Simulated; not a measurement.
System: Ti₂Cu (I4/mmm, No. 139, 3 atoms in the cell; start mp-742). Method: r²SCAN (PAW).

Numerical settings: plane-wave cutoff 560 eV, 26×26×26 k mesh, Fermi–Dirac smearing 0.05 eV, no spin polarisation, scalar-relativistic PAW data made under PBE.

Cell (relaxed at this level):

CuTi$_{2}$ has the tetragonal space group I4/mmm (No. 139), Pearson symbol tI6. Cell: a = b = 2.922 Å, c = 10.683 Å, α = β = γ = 90.00°. Ti on 4e sees 4 Cu at 2.690 Å and 1 Cu at 3.619 Å and 8 Ti at 2.804–2.922 Å (no clear gap to further neighbours). Cu on 2a sees 8 Ti at 2.690 Å and 2 Ti at 3.619 Å and 4 Cu at 2.922 Å. (Neighbours: up to the widest gap in distance over summed covalent radii, below 1.35, at either atom.)
(The calculation used a cell of 3 atoms; values per cell refer to that cell.)

What does this level give for the bulk modulus B0?


* **bulk modulus B0**: 135 GPa

Note: the run has no spin polarisation, so it can have missed a magnetic state; the bulk modulus is −V dP/dV from two relaxed cells at ±2 % in volume; the relaxation could not lower the start's symmetry, so the cell can be a saddle point above a distorted one.

Static lattice: no zero-point or thermal effects.

A start named mp-… is a Materials Project structure, which need not be a measured phase.

The program is a first-principles code.
